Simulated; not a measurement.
Step 2 of the relaxation of N interstitial started as a split pair with Si in silicon, charge +1: positions (Å) and forces (eV/Å). Level of theory: PBE, PAW (plane waves to 420 eV). 2×2×2 shifted k-points, no spin polarisation. The relaxation began from the geometry relaxed at the charge before, with small random moves. Other starts of this defect can end lower.

```
65
Lattice="10.9400 0.0000 0.0000 0.0000 10.9400 0.0000 0.0000 0.0000 10.9400" Properties=species:S:1:pos:R:3:forces:R:3 pbc="T T T"
Si     0.0463     2.5973     2.6051    0.0203    0.0191    0.0271
Si     1.6078     1.2428     1.2308   -0.1058   -0.0376    0.1264
Si     1.3438     4.0645     4.0636   -0.0236   -0.0226   -0.0113
Si     2.7999    -0.0386     2.7800   -0.0443    0.0398   -0.0242
Si     2.8007     2.7865    -0.0417    0.0050   -0.0114   -0.0141
Si     4.0907     1.3871     4.1117    0.0223   -0.0027    0.0445
Si     4.0947     4.1210     1.3871   -0.0034    0.0008   -0.0411
Si    -0.0087     0.0045     5.4688   -0.0298   -0.0354    0.0077
Si    -0.0054     2.7337     8.2019   -0.0076    0.0432   -0.0546
Si     1.3559     1.3665     6.8319   -0.0371    0.0815   -0.0472
Si     1.3490     4.1034     9.5749    0.0167    0.0222    0.0413
Si     2.8035     0.0577     8.1463   -0.0033   -0.0459    0.1081
Si     2.7125     2.7481     5.4691    0.0113   -0.0145   -0.0005
Si     4.1593     1.4087     9.5377   -0.0148    0.0095   -0.0040
Si     4.0716     4.1318     6.8262    0.0026   -0.0086    0.0275
Si    -0.0098     5.4714     0.0042   -0.0301   -0.0206    0.0152
Si     0.0002     8.2034     2.7360   -0.0926    0.0290    0.0367
Si     1.3525     6.8334     1.3748    0.0502   -0.0411   -0.0358
Si     1.3569     9.5758     4.1059   -0.0245    0.0471   -0.0136
Si     2.7172     5.4710     2.7502   -0.0389    0.0010   -0.0167
Si     2.8050     8.1560     0.0608   -0.0470   -0.0120   -0.0891
Si     4.0742     6.8287     4.1309    0.0042    0.0172   -0.0076
Si     4.1560     9.5418     1.4091    0.0686   -0.0049    0.0126
Si    -0.0020     5.4910     5.4902    0.0183   -0.0164   -0.0020
Si    -0.0143     8.4079     8.4087    0.0109   -0.0904   -0.0444
Si     1.3374     6.9232     6.9251   -0.0553    0.0525    0.0707
Si     1.6267     9.7757     9.7711    0.1435    0.0141    0.0750
Si     2.7050     5.4853     8.2146    0.0059    0.0263   -0.0237
Si     2.7045     8.2097     5.4872    0.0075   -0.0112    0.0062
Si     4.1125     6.8168     9.5679   -0.0743    0.0112    0.0069
Si     4.1079     9.5669     6.8115   -0.0303   -0.0089    0.0157
Si     5.4520    -0.0038    -0.0056   -0.0163    0.0120    0.0289
Si     5.4519     2.7536     2.7492   -0.0232   -0.0192    0.0061
Si     6.7847     1.3739     1.3751    0.0558   -0.0364   -0.0286
Si     6.8343     4.1034     4.1093    0.0186    0.0118   -0.0057
Si     8.1188     0.0183     2.7799    0.0313    0.1296   -0.0537
Si     8.1426     2.7667     0.0312   -0.1521    0.0335   -0.0135
Si     9.5819     1.3555     4.0715    0.0519   -0.0057   -0.0478
Si     9.5930     4.0611     1.3608    0.0398    0.0689    0.0228
Si     5.4386    -0.0020     5.4382    0.0315    0.0042   -0.0048
Si     5.4852     2.7780     8.1608    0.0128    0.0269    0.0006
Si     6.7805     1.3957     6.7501    0.0177    0.0439    0.0443
Si     6.8376     4.1350     9.5526   -0.0033   -0.0216    0.0229
Si     8.0621     0.0149     8.1242    0.1230   -0.0679   -0.0227
Si     8.2229     2.7395     5.4421   -0.0214   -0.0205   -0.0090
Si     9.3556     1.4699     9.4326    0.1037   -0.2719    0.0019
Si     9.5643     4.1114     6.8341    0.0672   -0.0030    0.0241
Si     5.4451     5.4418    -0.0038    0.0417    0.0106    0.0176
Si     5.4869     8.1604     2.7756   -0.0012    0.0164    0.0152
Si     6.7899     6.7494     1.3997    0.0193    0.0528   -0.0081
Si     6.8341     9.5489     4.1394   -0.0756   -0.0696    0.0762
Si     8.2247     5.4331     2.7441    0.0165    0.0004   -0.0368
Si     8.0758     8.1203     0.0083   -0.0412    0.0991    0.0503
Si     9.5688     6.8341     4.1092    0.0233    0.0249    0.0014
Si     9.3562     9.4456     1.4696    0.0574   -0.1409   -0.1591
Si     5.4673     5.4755     5.4739   -0.0079   -0.0018    0.0157
Si     5.4500     8.1968     8.1922    0.0080    0.0060    0.0145
Si     6.8359     6.8418     6.8401    0.0140   -0.0117   -0.0032
Si     6.7962     9.5664     9.5630   -0.0145   -0.0348    0.0484
Si     8.2251     5.5014     8.2053    0.0128    0.0213    0.0247
Si     8.2307     8.2052     5.5047    0.0071    0.0137   -0.0087
Si     9.5608     6.8770     9.6178    0.0720   -0.0636   -0.0709
Si     9.5687     9.6151     6.8794   -0.0613    0.0417   -0.0246
Si    -0.6335    -0.1862    -0.1817   -0.0194    0.3029    0.1773
N      1.0547     0.0240     0.0539   -0.1128   -0.1835   -0.2874
```

The cell's energy here lies 0.062 eV above the relaxed end, reached after 7 steps.
